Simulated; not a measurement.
Start from K$_{2}$Se in the anti-fluorite structure (space group Fm-3m, No. 225; a = 7.610 Å). Axes: x, y, z lie along the cube axes.

Method: PBEsol (plane waves to 420 eV, PAW, without spin-orbit coupling).

One thing is altered: the cell is scaled by 1.0100 in all directions, atoms relaxed at fixed cell.

### Question
Predict the stress tensor and what it implies for the stiffness.

### Answer
Stress of the strained cell less that of the base (GPa, compression positive):
```
  -0.49    0.00    0.00
   0.00   -0.49    0.00
   0.00    0.00   -0.49
```

Then B = −ΔP/(ΔV/V₀) with ΔV/V₀ = 0.0303 gives secant stiffness values (nonlinear terms included at this strain): B ≈ 16 GPa.

No phonon test of stability was made.

The program is a code for electronic structure.
